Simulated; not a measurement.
## (CdSe)13/(HgSe)1 zinc blende (110) superlattice on CdSe (CdSe held in this type, which need not be the stable form)

A (110) superlattice of 13 layers of CdSe and 1 of HgSe (both in the zinc blende type), in-plane lattice that of CdSe; the cell holds Cd13Se14Hg1 (CdSe held in this type, which need not be the stable form).

Computed with PBE (plane waves to 420 eV, PAW). No spin–orbit coupling; with elements this heavy it can move edges by tenths of an eV. Its k-point mesh 7×5×1, Fermi–Dirac width 0.01 eV.

* **period**: 30.71 Å
* **in-plane lattice vector**: 4.382 Å
* **strain of bulk HgSe held on this lattice, in plane and along the normal**: -1.02 and -1.05 %, then +0.99 %
* **PBE gap of the superlattice over the mesh and listed points off it**: 0.30 eV

```yaml
crystal:
  lattice:
    - [4.38166, 0.00000, 0.00000]
    - [0.00000, 6.19481, 0.00000]
    - [0.00000, 0.00000, 30.71324]
  atoms:
    - { symbol: Cd, position: [0.00000, 0.00051, 0.00004] }
    - { symbol: Se, position: [0.50000, 0.24943, 0.00017] }
    - { symbol: Cd, position: [0.50000, 0.50013, 0.07137] }
    - { symbol: Se, position: [0.00000, 0.74987, 0.07129] }
    - { symbol: Cd, position: [0.00000, 0.99968, 0.14265] }
    - { symbol: Se, position: [0.50000, 0.24968, 0.14267] }
    - { symbol: Cd, position: [0.50000, 0.49965, 0.21400] }
    - { symbol: Se, position: [0.00000, 0.74967, 0.21399] }
    - { symbol: Cd, position: [0.00000, 0.99968, 0.28532] }
    - { symbol: Se, position: [0.50000, 0.24967, 0.28533] }
    - { symbol: Cd, position: [0.50000, 0.49970, 0.35666] }
    - { symbol: Se, position: [0.00000, 0.74970, 0.35665] }
    - { symbol: Cd, position: [0.00000, 0.99971, 0.42799] }
    - { symbol: Se, position: [0.50000, 0.24970, 0.42799] }
    - { symbol: Cd, position: [0.50000, 0.49970, 0.49931] }
    - { symbol: Se, position: [0.00000, 0.74970, 0.49932] }
    - { symbol: Cd, position: [0.00000, 0.99968, 0.57065] }
    - { symbol: Se, position: [0.50000, 0.24967, 0.57064] }
    - { symbol: Cd, position: [0.50000, 0.49965, 0.64197] }
    - { symbol: Se, position: [0.00000, 0.74967, 0.64199] }
    - { symbol: Cd, position: [0.00000, 0.99968, 0.71332] }
    - { symbol: Se, position: [0.50000, 0.24968, 0.71330] }
    - { symbol: Cd, position: [0.50000, 0.50013, 0.78460] }
    - { symbol: Se, position: [0.00000, 0.74987, 0.78468] }
    - { symbol: Cd, position: [0.00000, 0.00051, 0.85594] }
    - { symbol: Se, position: [0.50000, 0.24943, 0.85580] }
    - { symbol: Hg, position: [0.50000, 0.50012, 0.92799] }
    - { symbol: Se, position: [0.00000, 0.75576, 0.92799] }
```
